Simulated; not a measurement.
Model: alpha-Al2O3(0001), fully hydroxylated, (sqrt3 x sqrt3)R30 cell, 3 oxygen layers, lowest OH layer fixed; cell 8.3 x 8.3 Å at 120°; about 4 Å thick over its heavy atoms, 18 atoms held. Computed with PBE-D3(BJ) (plane waves to 420 eV, PAW). Sampling: 1x1x1 k points. The slab states were run without spin polarisation. Results hold for this slab, coverage and mesh. No zero-point or entropy terms are included. Relaxed states are local minima reached from one prepared geometry each.

One HF a cell is brought to alpha-Al2O3(0001). Relaxed result near the molecule:

```csv
atom,x (Å),y (Å),z (Å)
O(0),0.885,1.166,6.339
O(1),-1.698,2.839,6.173
O(2),3.080,2.830,6.191
O(4),0.838,4.138,6.136
Al(10),2.416,1.408,5.305
H(48),1.170,0.392,6.863
H(49),-0.725,2.892,6.192
H(52),1.143,4.192,7.056
H(53),-1.289,0.481,7.069
F(b0),0.526,2.552,8.443
H(b1),0.682,2.095,7.595
```

### Question
What is the adsorption energy against the free HF and the slab before, and how much of it is dispersion?

### Answer
-0.55 eV (negative: bound); the D3 term gives -0.13 eV of it. Hydrogen-bond contacts: H(b1)...O(0) 1.58 Å, F(b0)...H(52) 2.24 Å (weak).

This adsorbed start lies 0.06 eV over the lowest one found with the same atoms.
